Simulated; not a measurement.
Unnamed-code run on Hg3Ge (P6_3/mmc, 8 atoms in the cell): self-consistent single point

Computed with LDA (PW92), PAW files made with PBE (plane waves; the unnamed code).

Input:

Unnamed-code input:
```yaml
# Hg3Ge
crystal:
  lattice:
    - [6.470460, 0.000000, 0.000000]
    - [-3.235230, 5.603583, 0.000000]
    - [0.000000, 0.000000, 5.247240]
  atoms:
    - { symbol: Ge, position: [0.666667, 0.333333, 0.250000] }
    - { symbol: Ge, position: [0.333333, 0.666667, 0.750000] }
    - { symbol: Hg, position: [0.337280, 0.168640, 0.750000] }
    - { symbol: Hg, position: [0.662720, 0.831360, 0.250000] }
    - { symbol: Hg, position: [0.168640, 0.337280, 0.250000] }
    - { symbol: Hg, position: [0.831360, 0.662720, 0.750000] }
    - { symbol: Hg, position: [0.831360, 0.168640, 0.750000] }
    - { symbol: Hg, position: [0.168640, 0.831360, 0.250000] }
kpoints:
  mp_grid: { grid: [3, 3, 4] }
hamiltonian:
  xc: lda
  pseudopotentials: { paw: { folder: ./paw }, kind: paw }
scf:
  occupations: { method: gaussian, width: 0.1 }
output:
  forces: true
  eigenvalues: true
  stress: true
```

Output, abridged:

```
WARN the atoms were moved onto the symmetric positions of the space group found under crystal.symmetry.tolerance 1.0e-5 (fractional …
WARN basis.ecutwfc = 420 eV, the default
WARN dft: RAYON_NUM_THREADS=1 ignored (pool sized by the plan → 1); use --threads N
Pseudopotentials: kind: paw
Pseudopotential: Ge, paw, valence charge 14
Pseudopotential: Hg, paw, valence charge 20
Crystal: 8 atoms, lattice volume = 190.253 Å³
Basis set: ecut = 420 eV, 3713 PW (Γ)
Bands: 89, of which v1, the nominal top of the filled ones, is band 74 counted from 1 (73 counted from 0)
Symmetry: 24 space group operations
Space group: P63/mmc (ITA 194), of the structure as read, at distance tolerance 5.8e-5 Å
k-points: 9 of 36
PAW frozen core: Ge, regenerated for the run's functional, and the local potential with it
PAW frozen core: Hg, regenerated for the run's functional, and the local potential with it
Initial density: superposition of atomic densities (chi_scale 0.1, normalization cell, long waves kept (reshape's long-wave potential 0.00 eV rms))
Initial wavefunctions: pseudopotential atomic-orbital guess
Eigensolver: davidson
Functional: x = slater, c = lda
SCF iter   1: F=—  HF=-89574.397218 eV  |F-HF|=—  |Δ(HF+E_count)|=         —  Δρ=2.73e-2  dr2=2.44e0  ethr=3.10e-3  ⟨swp⟩=5.7  Hψ=2615  notcnv=0  defer=5
all-band conjugate gradients solve this SCF's bands
preconditioner: auto → Kerker (q_TF=auto, 2.616 Å⁻¹)
SCF iter   2: F=—  HF=-89573.896292 eV  |F-HF|=—  |Δ(HF+E_count)|=   5.01e-1  Δρ=1.39e-2  dr2=6.61e-1  ethr=1.65e-3  ⟨swp⟩=2.0  Hψ=980  notcnv=0  defer=66
SCF iter   3: F=—  HF=-89573.702368 eV  |F-HF|=—  |Δ(HF+E_count)|=   1.94e-1  Δρ=3.61e-3  dr2=2.17e-2  ethr=4.46e-4  ⟨swp⟩=2.0  Hψ=1142  notcnv=0  defer=68
SCF iter   4: F=—  HF=-89573.701953 eV  |F-HF|=—  |Δ(HF+E_count)|=   4.15e-4  Δρ=7.39e-4  dr2=1.43e-3  ethr=1.46e-5  ⟨swp⟩=3.0  Hψ=1630  notcnv=0  defer=68
SCF iter   5: F=—  HF=-89573.701574 eV  |F-HF|=—  |Δ(HF+E_count)|=   3.79e-4  Δρ=3.38e-4  dr2=2.90e-4  ethr=9.66e-7  ⟨swp⟩=2.0  Hψ=1190  notcnv=0  defer=68
SCF iter   6: F=—  HF=-89573.701255 eV  |F-HF|=—  |Δ(HF+E_count)|=   3.19e-4  Δρ=1.41e-4  dr2=7.22e-5  ethr=1.96e-7  ⟨swp⟩=2.0  Hψ=1190  notcnv=0  defer=68
SCF iter   7: F=—  HF=-89573.701215 eV  |F-HF|=—  |Δ(HF+E_count)|=   4.05e-5  Δρ=5.52e-5  dr2=7.72e-6  ethr=4.88e-8  ⟨swp⟩=2.0  Hψ=1099  notcnv=0  defer=68
SCF iter   8: F=—  HF=-89573.701213 eV  |F-HF|=—  |Δ(HF+E_count)|=   1.98e-6  Δρ=2.33e-5  dr2=1.38e-6  ethr=5.22e-9  ⟨swp⟩=2.0  Hψ=1325  notcnv=0  defer=68
SCF iter   9: F=-89573.701212 eV  HF=-89573.701212 eV  |F-HF|=7.81e-8  |Δ(HF+E_count)|=   3.25e-7  Δρ=4.21e-6  dr2=6.67e-8  ethr=6.76e-11  ⟨swp⟩=9.6  Hψ=3798  notcnv=0
SCF 1 converged in 9 iterations: F = -89573.701212 eV  dr2 = 6.67e-8
SCF converged after 9 iterations
Free energy (F): -89573.701212 eV
Harris-Foulkes:  -89573.701212 eV  (|F-HF|=7.81e-8)
Internal energy: -89573.682841 eV  (E = F + TS)
E sigma→0 (E₀):  -89573.692027 eV
Entropy (-TS):   -0.018371 eV (-2.296 meV/atom)
Fermi energy:    12.636256 eV
--- Per-component energies (eV) ---
  E_band       = -2765.805550
  E_kinetic    = 3631.650922
  E_local      = -19461.072301  (includes V_loc(G=0)·N_el)
  E_nonlocal   = 972.737720
  E_hartree    = 8525.968574
  E_xc         = -1394.390892
  E_vxc        = -1623.703829  (∫ρ·V_xc dr)
  E_paw        = -61858.745017  (= ΣΔE_a)
  E_vpaw       = -3337.354998  (= ΣTr[D̂ρ^β])
  E_aug_tail   = 0.002451  (compensation charges beyond the density's cutoff)
  E_ewald      = -19997.107821
  E_core_change = 7.273522  (= ΣΔE_core)
  E_smearing   = -0.018371  (= −TS)
  E_closure    = -0.000000  (closes the sum)
  Σ components = -89573.701212   (vs F -89573.701212, Δ=0.00e0)
--- Forces (eV/Å), atoms counted from 1 ---
  atom   1  Ge     0.00000000     0.00000000     0.00000000
  atom   2  Ge     0.00000000    -0.00000000     0.00000000
  atom   3  Hg     0.03129450     0.01806789     0.00000000
  atom   4  Hg    -0.03129450    -0.01806789     0.00000000
  atom   5  Hg     0.00000000     0.03613578     0.00000000
  atom   6  Hg     0.00000000    -0.03613578     0.00000000
  atom   7  Hg    -0.03129450     0.01806789     0.00000000
  atom   8  Hg     0.03129450    -0.01806789     0.00000000
  max |Σ_I F_I| component: 3.47e-17 eV/Å
--- Stress (GPa, compression-positive) ---
       -4.863592       0.000000       0.000000
        0.000000      -4.863592       0.000000
        0.000000       0.000000      -8.925616
  P = ⅓ Tr σ = -6.2176 GPa (-62.176 kbar)
  The stress holds the Pulay correction. Without it, at fixed plane waves, as pw.x and ABINIT print it: P = -6.2561 GPa
--- Band table (eV; the first three rows and the last of 9) ---
  k-point 0: bands = ["-102.3416", "-102.3410", "-102.3410", "-102.3410", "-102.3406", "-102.3406", "-50.5479", "-50.5405", "-50.5405", "-50.5375", "-50.5331", "-50.5295", "-50.5295", "-50.5295", "-50.5295", "-50.5285", "-50.5285", "-50.5258", [...]
  k-point 1: bands = ["-102.3415", "-102.3411", "-102.3409", "-102.3409", "-102.3407", "-102.3407", "-50.5455", "-50.5409", "-50.5409", "-50.5380", "-50.5348", "-50.5348", "-50.5329", "-50.5280", "-50.5271", "-50.5271", "-50.5248", "-50.5248", [...]
  k-point 2: bands = ["-102.3413", "-102.3413", "-102.3408", "-102.3408", "-102.3408", "-102.3408", "-50.5406", "-50.5406", "-50.5395", "-50.5395", "-50.5395", "-50.5395", "-50.5316", "-50.5316", "-50.5242", "-50.5242", "-50.5242", "-50.5242", [...]
  k-point 8: bands = ["-102.3411", "-102.3411", "-102.3410", "-102.3410", "-102.3408", "-102.3408", "-50.5395", "-50.5395", "-50.5384", "-50.5384", "-50.5373", "-50.5373", "-50.5264", "-50.5264", "-50.5257", "-50.5257", "-50.5231", "-50.5231", [...]
```

The run converged in 9 iterations.

The starting cell comes from a database of computed structures (which also holds hypothetical and non-ambient phases and stackings), without a prior relaxation at this level. Spin-orbit coupling is off. With a pressure of about -6 GPa the cell is away from its equilibrium volume at this level. The unnamed code's pressure includes its estimate of the finite-basis (Pulay) stress.
